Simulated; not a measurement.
Take a 12-atom supercell of WS$_{2}$ in the 2H-MoS2 type structure (space group P6_3/mmc, No. 194; layered, stacked along the Cartesian z axis) at its relaxed geometry as the base.

```xyz
12
Lattice="4.7311 -2.7315 0.0000 1.5770 2.7315 0.0000 0.0000 0.0000 12.1373" Properties=species:S:1:pos:R:3 pbc="T T T"
W      4.7311    -0.9105     3.0343
W      1.5770    -0.9105     3.0343
W      1.5770     0.9105     9.1030
W      3.1541    -1.8210     9.1030
S      4.7311    -0.9105     7.5283
S      1.5770    -0.9105     7.5283
S      1.5770     0.9105     1.4596
S      3.1541    -1.8210     1.4596
S      1.5770     0.9105     4.6091
S      3.1541    -1.8210     4.6091
S      4.7311    -0.9105    10.6777
S      1.5770    -0.9105    10.6777
```

All numbers come from PBE-D3(BJ)/PAW, scalar-relativistic without spin-orbit coupling.

Base values:

The pressure comes out as 0.0 GPa and the mean distance from the defect site to its nearest host atoms is 2.41 Å.

One thing is altered: one S atom is replaced by Se, atoms relaxed at fixed cell, starting from a slightly rattled geometry.

Tabulated Pauling electronegativity and covalent radius: S 2.58, 1.05 Å; Se 2.55, 1.20 Å.

Task: How does this affect the largest displacement of a host atom from its site in the perfect cell?

Result: The largest displacement of a host atom from its site in the perfect cell comes out as 0.07 Å.

Task: How does this affect the pressure?

Result: The pressure goes from zero to 1.2 GPa.

Task: Estimate the effect on the mean distance from the defect site to its nearest host atoms.

Result: The mean distance from the defect site to its nearest host atoms rises by 0.116 Å (2.41 Å → 2.52 Å).

The cell is small, so the values are those of an ordered compound at a high defect concentration; dilute-limit values will differ. Seeded moments were not kept for Se on a S site. The defect cell is spin-polarised and ends with 0.0 μB.
